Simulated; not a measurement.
Band-edge transport in semiconductors and insulators: BN (F-43m) under several functionals (unnamed code without spin-orbit coupling). The PBE cell:

```
BN
1.0
    0.00000     1.81205     1.81205
    1.81205     0.00000     1.81205
    1.81205     1.81205     0.00000
B N
1 1
Direct
  0.00000   0.00000   0.00000
  0.75000   0.75000   0.75000
```

```
Functional  cell relaxed with  volume (Å³/atom)  band gap  electron conductivity mass  hole conductivity mass  Seebeck coefficient, n-type 1e19 cm⁻³
----------  -----------------  ----------------  --------  --------------------------  ----------------------  -------------------------------------
PBE                       PBE              5.95   4.46 eV                     0.39 mₑ                 0.70 mₑ                              -286 μV/K
PBEsol                 PBEsol              5.86   4.30 eV                     0.39 mₑ                 0.69 mₑ                              -283 μV/K
r2SCAN                 PBEsol              5.86   5.00 eV                     0.38 mₑ                 0.67 mₑ                              -281 μV/K
```

For the band gap, PBE gives 4.46 eV and r2SCAN 5.00 eV: PBE lies 11 % below.

Masses are for dilute carriers at 300 K, harmonic means over directions unless an axis is named. Seebeck coefficients are for the stated density at 300 K, with one relaxation time for all states and whether or not that doping can be reached. Spin-orbit coupling is left out.
